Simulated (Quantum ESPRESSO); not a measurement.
## Several settings converged on CdTe (R3m, 2 atoms in the cell)

```xyz
2
Lattice="2.2979 -1.3267 3.7525 0.0000 2.6534 3.7525 -2.2979 -1.3267 3.7525" Properties=species:S:1:pos:R:3 pbc="T T T"
Cd     0.0000     0.0000     0.0500
Te     0.0000     0.0000     2.8143
```

Base method: PBE, GBRV 1.5 ultrasoft (PBE) pseudopotentials (plane waves; Quantum ESPRESSO 7.5).

Base settings: ecutwfc = 40 Ry; ecutrho = 200 Ry; occupations = smearing; smearing = fermi-dirac; degauss = 0.0036749 Ry; potentials = {Cd: cd_pbe_v1.uspp.F.UPF, Te: te_pbe_v1.uspp.F.UPF}; K_POINTS = automatic 3 3 3 0 0 0; conv_thr = 1e-10 Ry; mixing_beta = 0.5.

The count of work is k-points × plane waves × bands × iterations; it is no time. Core times come from one kind of shared machine, to one figure; runs under 30 s give none.

**The cutoff for other potential files**

Level: DFT, PBE, plane waves, PSlibrary PAW (PBE, semicore) pseudopotentials.

In this ladder: pseudopotentials = {Cd: Cd.pbe-spn-kjpaw_psl.1.0.0.UPF, Te: Te.pbe-dn-kjpaw_psl.1.0.0.UPF}. Moved along: ecutrho.

The second cell is the first with its lattice scaled by 0.98.

The mesh stays at the base's, so the ladder's end is converged at best in this setting alone.

Only quantities that move along the ladder and can be compared are tabulated.

| ecutwfc | free energy less the last step's (meV/atom) | energy of the compressed cell less the first (meV/atom) | pressure (GPa) | count of work / last | core time / last (rough) |
|---|---|---|---|---|---|
| 43 Ry | 908.59 | 47.62 | -17.37 | 0.11 | – |
| 52 Ry | 221.81 | 59.53 | -1.37 | 0.16 | 0.2 |
| 66 Ry | 50.72 | 60.13 | 2.47 | 0.21 | 0.2 |
| 81 Ry | 34.62 | 59.13 | 2.85 | 0.31 | 0.4 |
| 95 Ry | 15.11 | 59.20 | 2.78 | 0.36 | 0.3 |
| 114 Ry | 5.19 | 59.15 | 3.08 | 0.46 | 0.4 |
| 142 Ry | 2.80 | 59.15 | 3.07 | 0.65 | 1 |
| 190 Ry | 0.00 | 59.13 | 3.11 | 1.0 | 1 |

Coarsest ecutwfc that holds the free energy within 2 meV/atom: not settled: the last two steps still differ by 2.8 meV/atom, over half the tolerance, so the ladder does not show it.

Coarsest ecutwfc that holds the pressure within 0.2 GPa of the last step, with all finer ones: 114 Ry, at about 0.4 of the last step's time; the step before is off by 0.33 GPa.

Coarsest ecutwfc that holds the energy of the compressed cell less the first within 2 meV/atom of the last step, with all finer ones: 52 Ry, at 0.16 of the last step's count of work and about 0.2 of the last step's time; the step before is off by 12 meV/atom.

At the lowest cutoff the pressure lies 20.5 GPa under the last step's, the usual sign of Pulay stress in an incomplete plane-wave basis.

**The density cutoff**

The second cell is the first with its lattice scaled by 0.98.

The mesh stays at the base's, so the ladder's end is converged at best in this setting alone.

Only quantities that move along the ladder and can be compared are tabulated.

```tsv
ecutrho	free energy less the last step's (meV/atom)	energy of the compressed cell less the first (meV/atom)	pressure (GPa)	largest difference of a force vector from the last step's (eV/Å)	gap on the mesh (eV)
80 Ry	-149.34	68.88	7.78	0.015	0.616
120 Ry	-6.12	62.59	3.08	0.001	0.678
160 Ry	-1.31	62.52	3.27	0.001	0.678
200 Ry	-0.09	62.30	3.17	0.000	0.678
240 Ry	-0.21	62.31	3.19	0.000	0.678
320 Ry	-0.33	62.32	3.19	0.000	0.678
400 Ry	-0.02	62.27	3.18	0.000	0.677
480 Ry	-0.05	62.28	3.18	0.000	0.677
640 Ry	0.00	62.27	3.17	0.000	0.677
```

Coarsest ecutrho that holds the gap on the mesh within 0.05 eV of the last step, with all finer ones: 120 Ry; the step before is off by 0.062 eV.

Coarsest ecutrho that holds the pressure within 0.1 GPa of the last step, with all finer ones: 120 Ry; the step before is off by 4.6 GPa.

Coarsest ecutrho that holds the free energy within 1 meV/atom of the last step, with all finer ones: 200 Ry; the step before is off by 1.3 meV/atom.

The energy difference between the two cells stays within 1 meV/atom of the last step's from 120 Ry on, the total only from 200 Ry on: much of the error is common to both cells and cancels.

On the base run: the starting cell has typed, rounded lattice constants, without a prior relaxation at this level. Its lattice was rescaled by up to half a per cent. One atom was moved a little off its site on purpose. Spin-orbit coupling is off. In the base run, with a pressure of about 3 GPa the cell is away from its equilibrium volume at this level.
